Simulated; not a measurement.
A bare Ag wire along [110], 9 atoms a period, off equilibrium:

```yaml
crystal:
  lattice:
    - [17.00000, 0.00000, 0.00000]
    - [0.00000, 19.50000, 0.00000]
    - [0.00000, 0.00000, 2.93449]
  atoms:
    - { symbol: Ag, position: [0.32738, 0.50000, 0.00000] }
    - { symbol: Ag, position: [0.41369, 0.39359, 0.50000] }
    - { symbol: Ag, position: [0.41369, 0.60641, 0.50000] }
    - { symbol: Ag, position: [0.50000, 0.28718, 0.00000] }
    - { symbol: Ag, position: [0.50000, 0.50000, 0.00000] }
    - { symbol: Ag, position: [0.50000, 0.71282, 0.00000] }
    - { symbol: Ag, position: [0.58631, 0.39359, 0.50000] }
    - { symbol: Ag, position: [0.58631, 0.60641, 0.50000] }
    - { symbol: Ag, position: [0.67262, 0.50000, 0.00000] }
```

Method: PBE (plane waves to 420 eV, PAW). Mesh 1×1×22. No spin polarisation. Isolated but for its images some 11 Å away. An idealised model, cut from the bulk lattice. Values not marked SOC lack spin–orbit coupling. Fermi–Dirac width 0.05 eV.

Question: What forces act on the atoms (eV/Å, in the order given)?

Answer: 
```
atom      Fx      Fy     Fz
----  ------  ------  -----
Ag1    0.358   0.000  0.000
Ag2   -0.004   0.001  0.000
Ag3   -0.004  -0.001  0.000
Ag4    0.000   0.356  0.000
Ag5    0.000   0.000  0.000
Ag6    0.000  -0.356  0.000
Ag7    0.004   0.001  0.000
Ag8    0.004  -0.001  0.000
Ag9   -0.358   0.000  0.000
```
